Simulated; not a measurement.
Surface energy of the (10-10) surface of 6H silicon carbide in its 1x1 cell (cut with top plane 2 C + 2 Si, bottom plane 2 C + 2 Si), relaxed from an ideal cut (the real face may reconstruct), outermost plane spacing 0.89 Å in the ideal cut (one of several cuts of this face), worked from total energies, which count from the potentials' own zero.

All values below come from PBE (plane waves to 420 eV, PAW).

Model: 60-atom slab, C30Si30, 12.5 Å thick at the start, 8x2x1 mesh, Fermi-Dirac 0.025 eV, dipole correction, all atoms relaxed; symmetry of the start imposed; no spin (no spin-polarised run to compare, though such a face may carry moments), no spin-orbit, no U. The slab shows no gap over 0.04 eV on its mesh.

```json
[
 {"quantity": "slab, C30Si30", "value": "-26594.0351 eV"},
 {"quantity": "bulk cell, C6Si6, on the slab's in-plane mesh", "value": "-5322.9684 eV"},
 {"quantity": "area of one face", "value": "47.001 Å²"}
]
```

Q: What surface energy follows, as the mean over the slab's two faces?

A: the slab holds N = 5 bulk cells, so E(slab) − N·E(bulk) = 20.807 eV. Divided by 2A = 94.00 Å² this is 221.3 meV/Å², and with 1 eV/Å² = 16.02 J/m², γ = 3.55 J/m².
